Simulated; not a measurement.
Consider a (001) superlattice of 4 unit cells of LaScO3 and 4 of NaNbO3 (both in the cubic perovskite type), in-plane lattice that of NaNbO3; the cell holds La4O24Sc4Na4Nb4 (LaScO3 and NaNbO3 held in this type, which need not be the stable form; untilted, as the cell's symmetry holds it, where a distortion can lie lower; ending in P4mm, so no longer cubic).

Calculation: PBE (plane waves to 420 eV, PAW). Scalar-relativistic, without spin–orbit coupling; the runs are not spin-polarised. Its k-point mesh 9×9×1, Fermi–Dirac width 0.05 eV.

**Question.** Predict its period.

**Answer.** With the atoms and the length along the normal relaxed, the LaScO3 layers turn strongly polar: Sc and O of one plane shift apart along the normal, and the layers stretch far more than bulk LaScO3 held on the same lattice. The period is therefore well above the sum of the strained bulk cells. 
```
Quantity                                                                                                                                                                                 Value
-------------------------------------------------------------------------  -------------------------------------------------------------------------------------------------------------------
period                                                                                                                                                                                 34.40 Å
in-plane lattice vector                                                                                                                                                                3.976 Å
strain of bulk LaScO3 held on this lattice, in plane and along the normal                                                                                                -2.32 %, then +1.17 %
band offsets                                                               not given, since the middle of a layer isn't like its bulk (the averaged potential bends, or planes rumple or pair)
```
